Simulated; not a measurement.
Subject: the surface energy of the Os(0001) slab, the mean of its two faces. Reaction: 8 Os (hcp) → cell A.

Cell A: a slab of Os (hcp, P6₃/mmc) cut along (0001), 8 atoms, hexagonal cell of 2.75 Å (6.6 Å²), symmetry P-3m1 within 0.02 Å, 15.1 Å thick under 16 Å of vacuum, in-plane vectors held at the crystal's; planes from bottom to top: Os × 8; all atoms within 0.5 Å of the crystal's sites, in a cell too small to show a reconstruction; spin state with PBE: run without spin, k-point mesh 19×19×1.
```xyz
8
Lattice="2.7546 0.0000 0.0000 -1.3773 2.3855 0.0000 0.0000 0.0000 31.2147" Properties=species:S:1:pos:R:3 pbc="T T T"
Os     0.0000     1.5904     8.0686
Os     1.3773     0.7952    10.1617
Os     0.0000     1.5904    12.3396
Os     1.3773     0.7952    14.5267
Os     0.0000     1.5904    16.6880
Os     1.3773     0.7952    18.8751
Os     0.0000     1.5904    21.0530
Os     1.3773     0.7952    23.1461
```

Reference: Os (hcp, P6₃/mmc), 2 atoms in the cell, the relaxed perfect crystal repeated, atoms not moved again; spin state with PBE: run without spin, k-point mesh 19×19×11 on the run's own vectors.

All numbers come from an electronic-structure code, plane waves with PAW, its PAW set soft_1, cutoff 420 eV, 500 eV for r2SCAN. The structures are at rest with PBE, within the held lattices; other levels are single points on them. Neutral cells; Fermi-Dirac smearing of at most 0.10 eV in the solids, energies taken to zero width. The lattices are those relaxed with PBE, so at other levels the solids can be strained, which adds to the spread. A dispersion term (D3(BJ), or D4 for r2SCAN) was computed beside these levels and is taken off wherever the name lacks it. Nuclei at rest; no vibrational terms. Cells are local rest points, mostly with their start's symmetry. The runs are scalar-relativistic, without spin-orbit coupling. Values are for these cell sizes.

**Question.** What is the computed value (r2SCAN)?

**Answer.** 3.25 J/m², for 8 Os (hcp) → cell A.

**Question.** How does the value move with the functional?

**Answer.** 
```csv
Method,value (J/m²),less r2SCAN
PBE,3.00,-0.25
```

The levels shown span 0.25 J/m², from PBE (3.00) to r2SCAN (3.25).
